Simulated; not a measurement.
**SiH3 on the 1x1 (100) surface of rock-salt TiC (cut with top plane C + Ti), one in a 2x2 cell, started at the site 'hollow C-C-Ti-Ti'**

Host crystal: rock-salt TiC, a metal or without a clear band gap (PBE).

Computed with r2SCAN, at the PBE geometry (plane waves to 500 eV, PAW).

Model: 36-atom slab, 6.6 Å thick at the start under the adsorbate (thin: gaps and levels are the slab's own), 5x5x1 mesh, Fermi-Dirac 0.1 eV, dipole correction, single point; on the structure that PBE left under its start's symmetry; no spin, no spin-orbit, no U, no dispersion correction. At the end it is bonded to C + 2 Ti. In PBE it is, or lies within 0.03 eV of, the lowest of the starts that converged; the order may differ at this level.

```
Item                                                                                                                                             Result
--------------------------------------------------------------------------------------  ---------------------------------------------------------------
adsorption energy against SiH4(g) − ½ H2(g) at the same level                                                                                  -1.32 eV
work function of the top face                                                                                                                   3.93 eV
change of the work function                                                                                                                    -0.58 eV
change of the step from the bottom to the top vacuum level, against the clean slab                                                             -0.58 eV
height of the binding atom over the mean of the host atoms within 0.3 Å of the top one                                                         190.1 pm
nearest host atoms of the binding atom                                                                          C at 1.84 Å, Ti at 2.72 Å, Ti at 2.72 Å
note                                                                                    in the relaxation the adsorbate left its starting site by 1.0 Å
cost                                                                                                                             roughly 8 core-minutes
```

A negative adsorption energy means that the adsorbate is more stable on the surface than in its reference.
